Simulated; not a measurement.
**3 layers of HfO2-1T, started at parallel, shifted by (1/3,2/3) (facing atoms over hollows or bridges)**

Level of theory: PBE+D3(BJ) (plane waves to 420 eV, PAW). Spin–orbit coupling is left out; PBE gaps are too small against experiment. Its k-point mesh 12×12×1, Fermi–Dirac width 0.01 eV. A dipole correction is on. The 1T sheet is a hypothetical form of HfO2, whose ordinary bulk is not layered. The atoms were relaxed with the cell held fixed.

* **gap between facing atomic planes**: 2.25, 2.25 Å
* **step of the vacuum level across the stack (top less bottom)**: 0.00 eV
* **PBE gap over the mesh and listed points off it**: 4.34 eV, indirect (lowest direct gap 4.68 eV)
* **valence and conduction edges under the vacuum level of the lower face**: 7.72 and 3.38 eV

```yaml
crystal:
  lattice:
    - [3.24211, 0.00000, 0.00000]
    - [-1.62105, 2.80775, 0.00000]
    - [0.00000, 0.00000, 31.41500]
  atoms:
    - { symbol: O, position: [0.66667, 0.33333, 0.33622] }
    - { symbol: Hf, position: [0.00000, 0.00000, 0.36724] }
    - { symbol: O, position: [0.33333, 0.66667, 0.39772] }
    - { symbol: O, position: [0.00000, 0.00000, 0.46948] }
    - { symbol: Hf, position: [0.33333, 0.66667, 0.50000] }
    - { symbol: O, position: [0.66667, 0.33333, 0.53052] }
    - { symbol: O, position: [0.33333, 0.66667, 0.60228] }
    - { symbol: Hf, position: [0.66667, 0.33333, 0.63276] }
    - { symbol: O, position: [0.00000, 0.00000, 0.66378] }
```
